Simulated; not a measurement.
Cost and result by functional for the adsorption energy of F on the 1x1 (100) surface of monoclinic ZrO2 (cut with top plane 2 O), one in a 1x1 cell, started at the site 'hollow O-O-O over O at depth 6.9 Å', in the program (plane waves, PAW). Single points on the PBE structure, on one kind of machine; costs are rough ratios of the slab run's core time (references not counted) to the cheapest single point. r2SCAN's cost holds its higher cutoff (500 against 420 eV). Differences are taken against r2SCAN for comparison alone: no measured value is at hand, so the table doesn't rank accuracy. The points keep PBE's geometry, so the relaxation of a polaron and the settling of charge on one site are left out.

Host crystal: monoclinic ZrO2, with a band gap (PBE, scalar-relativistic without spin-orbit coupling).

Slab: 25 atoms, 9.4 Å thick at the start under the adsorbate (thin: gaps and levels are the slab's own); k 4x4x1, smearing 0.01 eV, dipole-corrected; 12 atoms held, the rest relaxed; no symmetry held; spin-polarised, ending with about 1.0 μB a cell, a value that depends on the mesh; orders that need a larger cell were not tried, no spin-orbit, no U, no dispersion correction. The slab shows no gap over 0.04 eV on its mesh. At the end it is bonded to Zr. In PBE it is, or lies within 0.03 eV of, the lowest of the starts that converged. These notes are the PBE run's. r2SCAN: The program's check for a lower electronic state was not made. Adsorption energies are against ½ F2(g). A negative adsorption energy means that the adsorbate is more stable on the surface than in its reference.

```csv
functional,relative cost,adsorption energy (eV),less r2SCAN (eV)
RPBE,1,-1.55,0.22
r2SCAN,2,-1.76,0.00
PBE (the relaxed run's value),–,-1.62,0.15
```

The values span 0.22 eV, while the single points' costs differ by a factor of roughly 2. Differences are of unrounded values.

The program is an electronic-structure code.
